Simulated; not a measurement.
Relaxation of the outer planes of the (30-31) surface of hcp Tl in its 1x1 cell, outermost plane spacing 0.51 Å in the ideal cut.

These are PBE (plane waves to 420 eV, PAW) values and carry that method's errors.

Slab: 22 atoms, 10.7 Å thick at the start; k 11x3x1, smearing 0.1 eV, dipole-corrected; all atoms relaxed; held to the part of the start's symmetry that mesh and held atoms allow; no spin, no spin-orbit, no U. Plane spacings in the middle of the slab change by about as much as the outer ones, so the slab has no bulk-like interior, and the changes below hold for this thickness rather than for a thick crystal's surface.

```tsv
plane	atoms	bulk spacing to the next (Å)	relaxed spacing (Å)	change (%)	rumpling (Å)
1	Tl	0.508	0.435	-14.3	0.00
2	Tl	0.508	0.429	-15.5	0.00
```
